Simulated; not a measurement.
Input and output of a self-consistent single point for a (100) slab of TaC (cut from a parent of space group no. 225; 8 atoms in the cell).

Level of theory: PBEsol, default PAW files made with PBE (plane waves).

```yaml
crystal:
  lattice:
    - [3.09066, 0.00000, 0.00000]
    - [-3.09066, 3.09066, 0.00000]
    - [0.00000, 0.00000, 20.70160]
  atoms:
    - { symbol: C, position: [0.00000, 0.00000, 0.33814] }
    - { symbol: C, position: [0.00000, 0.50000, 0.44604] }
    - { symbol: C, position: [0.00000, 0.00000, 0.55395] }
    - { symbol: C, position: [0.00000, 0.50000, 0.66186] }
    - { symbol: Ta, position: [0.00000, 0.00000, 0.44604] }
    - { symbol: Ta, position: [0.00000, 0.50000, 0.33814] }
    - { symbol: Ta, position: [0.00000, 0.00000, 0.66186] }
    - { symbol: Ta, position: [0.00000, 0.50000, 0.55395] }
```

Reference input (self-consistent single point, DFT, PBEsol, plane waves, default PAW files made with PBE): kpoints.mp_grid.grid = 10 10 1; hamiltonian.xc = pbesol; hamiltonian.pseudopotentials = {kind: paw} (the program's default PAW files); scf.occupations.method = methfessel_paxton; scf.occupations.width = 0.05 eV; efield.axis = 3; efield.dipole_correction = true. This run's input differs from it in these lines:

Input:
```diff
@@ -16,3 +16,3 @@
 kpoints:
-  mp_grid: { grid: [10, 10, 1] }
+  mp_grid: { grid: [7, 7, 1] }
 hamiltonian:
@@ -24,3 +24,3 @@
 scf:
-  occupations: { method: methfessel_paxton, width: 0.05 }
+  occupations: { method: methfessel_paxton, width: 0.03 }
 output:
```

The program printed (abridged):

```
SCF iter   1: F=—  HF=-40215.469055 eV  |F-HF|=—  |Δ(HF+E_count)|=         —  Δρ=8.28e-3  dr2=3.32e-1  ethr=1.77e-3  p=-0.000 e·Å  D=-9.13e-6 V/Å  ΔV_dip=0.00 eV  dr2_dipole=5.29e-6  V_vac-E_F(+/−)=3.71/3.70 eV  ⟨swp⟩=9.0  Hψ=2113  notcnv=0  defer=1
all-band conjugate gradients solve this SCF's bands
efield: sawtooth ramp at fractional position 0.9500 (placed from the atoms, in the widest stretch of the axis that holds none …
   [... lines left out ...]
WARN: efield: at this solve's end the planar-averaged density reaches 1.69e-5 e/Å³ inside the ramp window [0.9017, 0.0983] (bound 1e-5 e/Å³) …
SCF 1 converged in 11 iterations: F = -40215.422177 eV  dr2 = 7.48e-8
Stability not checked (fill_not_monotonic)
Free energy (F): -40215.422177 eV
Internal energy: -40215.421685 eV  (E = F + TS)
E sigma→0 (E₀):  -40215.422054 eV
Entropy (-TS):   -0.000492 eV (-0.061 meV/atom)
Fermi energy:    7.033628 eV
Dipole field:    D = -0.000081 V/Å  (p = -0.000089 e·Å, saw-weighted, corrected)
Work function:   Φ+ = 3.3927 eV   Φ− = 3.3911 eV
Levels:          The Fermi level and band energies are counted from a zero that moves with the ramp; work functions are not
   [... lines left out ...]
  atom   2  C     -0.00000000     0.00000000    -0.91099488
  atom   3  C      0.00000000    -0.00000000     0.91170126
  atom   4  C      0.00000000     0.00000000     1.25940267
  atom   5  Ta     0.00000000     0.00000000     0.03050690
  atom   6  Ta     0.00000000    -0.00000000     2.34373537
  atom   7  Ta    -0.00000000    -0.00000000    -2.34448409
  atom   8  Ta    -0.00000000    -0.00000000    -0.02971577
```

The run converged in 11 iterations. Against the reference run the free energy drops by 3.3 meV/atom and the largest force moves little (2.348 to 2.344 eV/Å). Other results move more: the forces on the inner C atoms go from 1.07 to 0.91 eV/Å and the work function from 3.52 to 3.39 eV, so the 7 × 7 mesh with this narrow smearing isn't converged for them.

The starting cell comes from a database of computed structures (which also holds hypothetical and non-ambient phases and stackings), without a prior relaxation at this level. The slab is cut from that crystal, and its faces are unrelaxed. Its lattice was rescaled in the plane by a random factor within 2.5 % of one. Spin polarisation is off. Forces in this geometry exceed 1 eV/Å.
